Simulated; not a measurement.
Functionals compared on a constructed model of the (111)A surface of 3C silicon carbide, Si-terminated, (√3x√3)R30° C adatom at T4 (bottom of the slab: 3 H on 3 bottom sites), in the program (plane waves, PAW). The structure was relaxed with PBE; the other rows are single points on it. Cutoff 420 eV (500 eV for r2SCAN).

Set-up: 28 atoms, 10.3 Å thick at the start with caps and adatoms (thin: gaps and levels are the slab's own); mesh 6x6x1; 0.025 eV smearing; dipole correction on; 6 atoms held, the rest relaxed; start symmetry kept, larger cells not searched; spin-polarised, no spin-orbit, no U. The slab shows no gap on its mesh. The starting moment vanished. In PBE it is, or lies within 0.01 eV a 1x1 cell of, the lowest of the 2 structures of its composition computed so far; subsurface sites and larger cells were not tried. These notes are the PBE run's. r2SCAN: The starting moment vanished here too, and the program's check for a lower electronic state was not made. The cell has an odd number of electrons, so both rows are for a non-magnetic metal with a partly filled surface band; a magnetic state, which may lie lower in r2SCAN, could have another work function.

```csv
functional,work function of the top face (eV),rough cost of the single point
PBE,2.99,–
r2SCAN,2.89,very roughly 4 core-minutes
```

The program is a quantum-chemistry and plane-wave code.
